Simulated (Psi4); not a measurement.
Psi4 1.11, BP86/def2-svp: B(F)2(Me)(NMe3) (CB(F)F.CN(C)C), 20 atoms. The geometry is a generated start, not checked to be a minimum at this level.

```
Quantity                                            Result
--------------------------  ------------------------------
task                                                energy
method                                                bp86
basis                                             def2-svp
memory                                                3 GB
maxiter                                                100
keys of the molecule block                     symmetry c1
scf_type                                      df (default)
guess                       auto, which took SAD (default)
scf_initial_accelerator                    adiis (default)
e_convergence                              1e-06 (default)
d_convergence                              1e-06 (default)
dft_radial_points                             75 (default)
dft_spherical_points                         302 (default)
basis functions                                        172
grid points                                         418564
```

```xyz
20

B     -0.3879     0.7675     0.9957
F      0.2557     1.9810     0.8794
F     -0.0262     0.1564     2.1751
C     -1.9773     0.8016     0.7204
H     -2.4003     1.6505     1.2534
H     -2.4699    -0.0897     1.0992
H     -2.2440     0.9235    -0.3261
C      0.3507     0.4370    -1.4970
N      0.4408    -0.1913    -0.1801
C     -0.1292    -1.5364    -0.2104
C      1.8481    -0.2632     0.2204
H      0.9825    -0.0852    -2.2173
H      0.6712     1.4734    -1.4155
H     -0.6780     0.4210    -1.8468
H     -0.1113    -1.9506     0.7954
H      0.4402    -2.1838    -0.8812
H     -1.1622    -1.4884    -0.5474
H      2.4215    -0.8570    -0.4957
H      2.2558     0.7442     0.2700
H      1.9197    -0.7104     1.2084
```

One run each on 2 threads. Values of diis_max_vecs tried: 3, 6, 10 (default), 20.

Question: Which value of diis_max_vecs needs the fewest SCF iterations, and what happens away from it?

Answer: Fewest SCF iterations, within one of each other: 6 with 10, 10 (default) with 9, 20 with 9. The count rises to 14 at 3. All converge to one solution.

```
diis_max_vecs  SCF iterations            end
-------------  --------------  -------------
3                          14  same solution
6                          10  same solution
10 (default)                9  same solution
20                          9  same solution
```
